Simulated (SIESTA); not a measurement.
Input and output of a self-consistent single point for Ca (Fm-3m, 1 atom in the cell) (SIESTA).

Level of theory: GGA PBEsol, numerical atomic orbitals TZP, PseudoDojo PBEsol standard norm-conserving potentials (rewritten from UPF to PSML) (SIESTA 5.4.2).

```
CELL_PARAMETERS angstrom
      0.00000     2.79837     2.79837
      2.79837     0.00000     2.79837
      2.79837     2.79837     0.00000
ATOMIC_POSITIONS crystal
  Ca 0.00000 0.00000 0.00000
```

Reference input (self-consistent single point, DFT, GGA PBEsol, numerical atomic orbitals TZP, PseudoDojo PBEsol standard norm-conserving potentials (rewritten from UPF to PSML)): XC.functional = GGA; XC.authors = PBEsol; potentials = PseudoDojo PBEsol standard; PAO.BasisSize = TZP; PAO.EnergyShift = 0.005 Ry; MeshCutoff = 400 Ry; kgrid.MonkhorstPack = 10 10 10; OccupationFunction = MP; OccupationMPOrder = 0; ElectronicTemperature = 1160.45 K; MaxSCFIterations = 150; SCF.Mixer.Method = Pulay. This run's input differs from it in these lines:

```diff
@@ -23,3 +23,3 @@
 PAO.BasisSize                TZP
-PAO.EnergyShift              0.005 Ry
+PAO.EnergyShift              0.05 Ry
 MeshCutoff                   400 Ry
```

Log, with long lists cut:

```
        iscf     Eharris(eV)        E_KS(eV)     FreeEng(eV)     dDmax    Ef(eV) dHmax(eV)
   scf:    1    -1050.287980    -1047.117258    -1047.120497  1.084954 -1.043466  5.222140
   scf:    2    -1047.283480    -1047.201108    -1047.204355  0.020774 -1.071758  4.528532
   scf:    3    -1047.622040    -1047.435561    -1047.438966  0.139199 -1.228300  0.149372
   scf:    4    -1047.432934    -1047.434492    -1047.437919  0.015763 -1.243344  0.344378
   scf:    5    -1047.436834    -1047.435787    -1047.439173  0.012823 -1.232028  0.004189
   scf:    6    -1047.435786    -1047.435786    -1047.439172  0.000066 -1.232089  0.005879
mix: Pulay -- inversion failed, > SVD [rank/size] 3 / 5
   scf:    7    -1047.435788    -1047.435787    -1047.439173  0.000131 -1.231970  0.002536
mix: Pulay -- inversion failed, > SVD [rank/size] 3 / 6
   scf:    8    -1047.435787    -1047.435787    -1047.439173  0.000008 -1.231959  0.002288
mix: Pulay -- inversion failed, > SVD [rank/size] 3 / 7
   scf:    9    -1047.435787    -1047.435787    -1047.439173  0.000007 -1.231948  0.002065
mix: Pulay -- inversion failed, > SVD [rank/size] 2 / 7
   scf:   10    -1047.435788    -1047.435788    -1047.439173  0.000073 -1.231879  0.000053
SCF Convergence by DM+H criterion
max |DM_out - DM_in|         :     0.0000730805
max |H_out - H_in|      (eV) :     0.0000534868
SCF cycle converged after 10 iterations

Using DM_out to compute the final energy and forces

siesta: E_KS(eV) =            -1047.4358

siesta: E_KS - E_eggbox =     -1047.4358

siesta: Atomic forces (eV/Ang):
     1   -0.000000    0.000000   -0.000000
   Tot   -0.000000    0.000000   -0.000000
   Max    0.000000
   Res    0.000000    sqrt( Sum f_i^2 / 3N )
   Max    0.000000    constrained

Stress tensor Voigt[x,y,z,yz,xz,xy] (kbar):       17.59       17.59       17.59       -0.02       -0.02       -0.02
(Free)E + p*V (eV/cell)    -1047.9203
Target enthalpy (eV/cell)    -1047.4392

siesta: Program's energy decomposition (eV):
siesta: FreeEng =     -1047.439173

siesta: Stress tensor (static) (eV/Ang**3):
siesta:     0.010979   -0.000010   -0.000010
siesta:    -0.000010    0.010979   -0.000010
siesta:    -0.000010   -0.000010    0.010979

siesta: Cell volume =         43.827369 Ang**3

siesta: Pressure (static):
siesta:                Solid            Molecule  Units
siesta:          -0.00011957         -0.00011957  Ry/Bohr**3
siesta:          -0.01097852         -0.01097852  eV/Ang**3
siesta:         -17.58952869        -17.58952869  kBar
```

The run converged in 10 iterations. Against the reference run the free energy goes up by 3.08 eV/atom and the pressure goes from 2.40 to -1.76 GPa.

The starting cell has typed, rounded lattice constants, without a prior relaxation at this level. Its lattice was rescaled by up to half a per cent. Values carry the incompleteness of an atom-centred basis.
